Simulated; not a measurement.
Time series of an NVE run of WSi2 (C11b type), cell Si36W18, begun in the crystal structure, held near 4 GPa [in the run: it stayed crystalline; density 9.83 g/cm³; under uneven stress (diagonal components 0.7 GPa apart)]. The numbers are results of PBE (plane waves, PAW), not measurements. Free energies are counted from the first row's. On the run's last frame a denser k-mesh moved the forces by 0.053 eV/Å rms, the static pressure by 0.09 GPa and the free energy by 2 meV/atom, which is about how far such values are converged.

| t (fs) | F − F0 (eV) | E_kin (eV) | P (GPa) |
|---|---|---|---|
| 0.0 | 0.000 | 2.015 | 4.03 |
| 48.0 | 0.198 | 1.817 | 3.94 |
| 96.0 | 0.150 | 1.865 | 4.03 |
| 144.0 | 0.265 | 1.750 | 4.14 |
| 192.0 | -0.055 | 2.070 | 3.93 |
| 240.0 | 0.074 | 1.941 | 4.03 |
| 288.0 | -0.198 | 2.212 | 3.76 |
| 336.0 | 0.164 | 1.851 | 4.08 |
| 384.0 | 0.023 | 1.992 | 4.10 |
| 432.0 | 0.003 | 2.010 | 3.87 |
| 480.0 | -0.179 | 2.192 | 3.90 |
| 528.0 | 0.121 | 1.894 | 4.03 |
| 576.0 | 0.065 | 1.950 | 3.89 |
| 624.0 | 0.009 | 2.005 | 4.11 |
| 672.0 | 0.093 | 1.922 | 4.04 |
| 720.0 | 0.083 | 1.932 | 3.82 |
| 768.0 | 0.113 | 1.901 | 4.18 |
| 816.0 | 0.187 | 1.828 | 4.08 |
| 864.0 | 0.108 | 1.907 | 3.86 |
| 912.0 | -0.038 | 2.052 | 4.14 |
| 960.0 | -0.035 | 2.050 | 3.96 |
| 1008.0 | 0.326 | 1.689 | 3.92 |
| 1056.0 | -0.155 | 2.169 | 4.04 |
| 1104.0 | 0.060 | 1.954 | 3.93 |
| 1152.0 | -0.001 | 2.016 | 3.92 |
| 1200.0 | 0.104 | 1.910 | 4.22 |
| 1248.0 | 0.003 | 2.011 | 3.82 |
| 1296.0 | -0.149 | 2.163 | 3.81 |
| 1344.0 | -0.019 | 2.033 | 4.12 |
| 1392.0 | 0.253 | 1.762 | 3.97 |
| 1440.0 | 0.133 | 1.882 | 4.07 |
| 1488.0 | 0.325 | 1.690 | 4.16 |
| 1536.0 | 0.137 | 1.878 | 3.95 |
| 1584.0 | 0.058 | 1.957 | 3.96 |
| 1632.0 | -0.191 | 2.205 | 3.98 |
| 1680.0 | 0.002 | 2.012 | 3.95 |
| 1728.0 | 0.208 | 1.807 | 4.08 |
| 1776.0 | -0.122 | 2.136 | 3.93 |
| 1824.0 | 0.096 | 1.918 | 3.83 |
| 1872.0 | 0.203 | 1.811 | 4.20 |
| 1920.0 | 0.031 | 1.983 | 4.12 |
| 1968.0 | -0.188 | 2.202 | 3.70 |
| 2016.0 | -0.006 | 2.021 | 3.95 |
| 2064.0 | 0.094 | 1.920 | 4.06 |
| 2112.0 | 0.176 | 1.839 | 4.02 |
| 2160.0 | 0.241 | 1.775 | 4.16 |
| 2208.0 | 0.213 | 1.802 | 4.12 |
| 2256.0 | 0.183 | 1.832 | 3.93 |
| 2304.0 | 0.051 | 1.963 | 4.00 |
| 2352.0 | 0.233 | 1.782 | 4.14 |
| 2400.0 | 0.182 | 1.833 | 4.06 |
| 2448.0 | 0.011 | 2.003 | 3.99 |
| 2496.0 | 0.158 | 1.857 | 4.04 |
| 2544.0 | 0.116 | 1.899 | 3.91 |
| 2592.0 | 0.048 | 1.966 | 4.09 |

### Question
Estimate the mean temperature and pressure of the run and judge its energy conservation.

### Answer
With 3N − 3 = 159 degrees of freedom, T = 2⟨E_kin⟩/((3N − 3)k_B) = 281 K over all steps; mean pressure 4.01 GPa; F + E_kin drifts by 0.00 meV/atom per ps, negligible against the kinetic energy of 36 meV/atom.
